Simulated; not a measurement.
GaAs (R3m), the program with r2SCAN with spin-orbit coupling, rigid bands: Condition of this run: uniaxial stress along [111] of -1.2 GPa (compression positive) (the target of the relaxation). band gap 0.81 eV, N_c = 3.23e17 cm⁻³ and N_v = 5.81e18 cm⁻³ at 300 K, conductivity masses along a cubic axis of 0.0569 mₑ (electrons) and 0.361 mₑ (holes). Take k_BT = 0.02585 eV.

### Question
Find the intrinsic carrier density and the intrinsic Fermi level.

### Answer
n_i = √(N_c N_v) exp(−E_g/2k_BT) = 1.37e18 × exp(−15.67) = 2.1e11 cm⁻³. The level lies (k_BT/2) ln(N_v/N_c) = 37 meV from mid-gap (positive towards the conduction band). Each 0.1 eV added to the gap lowers n_i by a factor of 6.9.

### Question
What thermal injection velocity √(2k_BT/πm) limits a ballistic channel along a cubic axis?

### Answer
2.26e7 cm/s for electrons and 8.95e6 cm/s for holes, a ratio of √(m_h/m_e) = 2.52, for dilute carriers. Other directions differ, above all for holes: under this stress they are heavier along [111] than across it.

Rigid, parabolic bands with the computed gap; masses take one relaxation time for all states. Geometry: cell and atoms relaxed with PBEsol.
